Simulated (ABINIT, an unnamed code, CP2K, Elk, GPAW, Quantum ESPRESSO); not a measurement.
## One structure in several programs: Ga2CoS4 (I-4, 7 atoms in the cell)

Self-consistent single point.

```yaml
crystal:
  lattice:
    - [-2.69177, 2.69177, 5.34780]
    - [2.69177, -2.69177, 5.34780]
    - [2.69177, 2.69177, -5.34780]
  atoms:
    - { symbol: Ga, position: [0.50000, 0.50000, 0.00000] }
    - { symbol: Ga, position: [0.25000, 0.75000, 0.50000] }
    - { symbol: Co, position: [0.00000, 0.00000, 0.00000], spin: 3.0 }
    - { symbol: S, position: [0.11366, 0.62133, 0.98853] }
    - { symbol: S, position: [0.37867, 0.36720, 0.49233] }
    - { symbol: S, position: [0.63280, 0.12513, 0.01147] }
    - { symbol: S, position: [0.87487, 0.88634, 0.50767] }
```
(The spins are starting values, not results.)

All programs got the same cell, k-point mesh and kind of occupations, and the same starting moments (in the unnamed code's words: kpoints.mp_grid.grid = 3 3 3; magnetization.spin_polarized = true; scf.occupations.method = fermi_dirac; scf.occupations.width = 0.05 eV); potentials, basis and cutoffs are each program's usual ones.

```csv
code,model,pressure (GPa),largest force (eV/Å),gap on the mesh (eV),size of the net moment (μB/atom),k-points,cutoff
CP2K,"LDA (Pade form), GPW, DZVP-MOLOPT-SR-GTH basis, GTH-PADE potentials (GTH_POTENTIALS)",-8.09,0.493,0.303,0.43,14,grid 600 Ry
GPAW,"LDA (Perdew-Wang 92), GPAW PAW datasets LDA (gpaw-data 1.0.1)",-7.65,0.517,0.256,0.43,6,800 eV
Elk,"LDA (PW92), all-electron FP-LAPW, Elk's shipped species files, APW+lo basis with extra local orbitals",–,–,0.256,0.43,8,rgkmax 7.5
unnamed code,"LDA (PW92), PAW files made with PBE",-8.37,0.558,–,0.43,6,default
ABINIT,"LDA (PW92), PAW (JTH v2.0 LDA PAW)",-8.34,0.551,0.253,0.43,6,60 Ry
Quantum ESPRESSO,"LDA (PW92), PseudoDojo standard norm-conserving (LDA) pseudopotentials",-8.39,0.565,0.215,0.43,6,100 Ry
```

A dash marks a value that a program does not give, or that is left out as unsure.

No gap is tabulated for the unnamed code: it is not read from that output, or partly filled or unconverged empty levels leave it unsure.

Gaps are read on the mesh.

The spread over the programs that give each value: pressure within 0.74 GPa; largest force within 0.072 eV/Å; gap on the mesh within 0.088 eV; size of the net moment within 0.00 μB/atom.

The starting cell comes from a database of computed structures (which also holds hypothetical and non-ambient phases and stackings), without a prior relaxation at this level. Its lattice was rescaled by a random factor within 2.5 % of one. On the unnamed code's run: With one magnetic atom in the cell only a parallel order is possible. In the base run, with a pressure of about -8 GPa the cell is away from its equilibrium volume at this level.

Q: Why do the programs differ, and what cannot be compared?

A: Differences of this kind can come from the potentials, where these differ, and from what each basis and cutoff leave unconverged. The valence holds different numbers of electrons (CP2K 67, GPAW 39, the unnamed code 67, ABINIT 67, Quantum ESPRESSO 67). The zero of total energies and Fermi levels follows the potentials and each program's conventions, so they are not compared here. CP2K uses small atom-centred bases, whose incompleteness enters pressures, forces and empty levels differently from a plane-wave cutoff. Elk treats all electrons, but the usual bases taken here (sphere radii, linearisation, local orbitals, empty states) were not tested for convergence, so the values are no reference for the others. The unnamed code's pressure is given at a fixed set of plane waves, as the other plane-wave codes print theirs; with its correction for the finite basis it is -8.33 GPa. Site moments depend on each program's spheres or projections; the total moment of the cell does not. The programs reduce the same mesh by symmetry to different extents, which changes the work and not the result. In the force vectors, GPAW (by 0.121) lies more than 0.08 eV/Å from the median of the plane-wave programs.

The shared mesh is coarse (it stands for a supercell whose shortest vector is 16 Å), so the values are not converged in it.

Keys are those of the unnamed code.
